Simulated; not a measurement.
Related cells compared by their band gap.

Cell A: LiNbO3 (R-3c), 10 atoms in the cell; this is a cell whose start was taken from, or built on, an entry of a structure database, and that this text hasn't matched to a measured one; spin state with PBE: run without spin, k-point mesh 8×8×8 on the run's own vectors.
```yaml
crystal:
  lattice:
    - [-2.61153, 4.52330, 0.00000]
    - [-5.22306, 0.00000, 0.00000]
    - [-2.61153, 1.50777, 4.59853]
  atoms:
    - { symbol: Li, position: [0.25000, 0.25000, 0.25000] }
    - { symbol: Li, position: [0.75000, 0.75000, 0.75000] }
    - { symbol: Nb, position: [0.50000, 0.50000, 0.50000] }
    - { symbol: Nb, position: [0.00000, 0.00000, 0.00000] }
    - { symbol: O, position: [0.13033, 0.75000, 0.75000] }
    - { symbol: O, position: [0.86967, 0.25000, 0.25000] }
    - { symbol: O, position: [0.75000, 0.36967, 0.75000] }
    - { symbol: O, position: [0.25000, 0.63033, 0.25000] }
    - { symbol: O, position: [0.36967, 0.13033, 0.75000] }
    - { symbol: O, position: [0.63033, 0.86967, 0.25000] }
```

Cell B: LiNbO3 (R3c), 10 atoms in the cell; spin state with PBE: run without spin, k-point mesh 8×8×8 on the run's own vectors.
```
CELL_PARAMETERS angstrom
     -2.59484     4.49440     0.00000
     -5.18969     0.00000     0.00000
     -2.59484     1.49813     4.67202
ATOMIC_POSITIONS crystal
  Li 0.28068 0.28068 0.15796
  Li 0.78068 0.78068 0.65796
  Nb 0.99956 0.99956 0.00132
  Nb 0.49956 0.49956 0.50132
  O  0.72020 0.35717 0.81314
  O  0.35717 0.10949 0.81314
  O  0.10949 0.72020 0.81314
  O  0.60949 0.85717 0.31314
  O  0.22020 0.60949 0.31314
  O  0.85717 0.22020 0.31314
```

Plane-wave PAW calculations with the program, its PAW set soft_1, cutoff 500 eV. The structures are at rest with PBE; other levels are single points on them. Neutral cells; Fermi-Dirac smearing of at most 0.05 eV in the solids, energies taken to zero width. The lattices are those relaxed with PBE, so at other levels the solids can be strained. The structures are the rest points that the relaxations reached, not proven lowest. No Hubbard U is applied. The runs are scalar-relativistic, without spin-orbit coupling. A dispersion term ran beside these levels; it doesn't touch the electrons. Gaps are highest filled to lowest empty Kohn-Sham level on the run's k-point mesh, states of defects and surfaces included; edges off the mesh make the true gap smaller, and under 0.08 eV counts as none; a gap is called direct where the least direct separation is within 0.02 eV of it.

Question: Predict the band gap (eV) of each cell with r2SCAN.

Answer: 
```csv
system,r2SCAN
A,2.90 (indirect)
B,3.95 (indirect)
```

With r2SCAN the value of B exceeds that of A by 1.05 eV.
